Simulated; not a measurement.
## How the smallest direct gap on the k points sampled of spinel MgAl2O4 moves with the method

No measured value is used here.

```json
[
 {"level (code)": "LDA", "value (eV)": "5.34"},
 {"level (code)": "PBE", "value (eV)": "5.45"},
 {"level (code)": "r²SCAN", "value (eV)": "6.24"},
 {"level (code)": "r²SCAN0", "value (eV)": "8.48"},
 {"level (code)": "G0W0@PBEsol", "value (eV)": "8.29 ± 0.007"}
]
```

Computed values are for a static lattice.  A ± on a computed value is a rough bar: the spread of its extrapolation, a floor set from checks against published values, or a statistical error. Values are at the measured cell. Cutoffs and k meshes differ between the levels. The program's density-functional and Hartree–Fock values are scalar-relativistic unless marked +SOC, with PAW data made under PBE.

The program is a quantum-chemistry and plane-wave code.
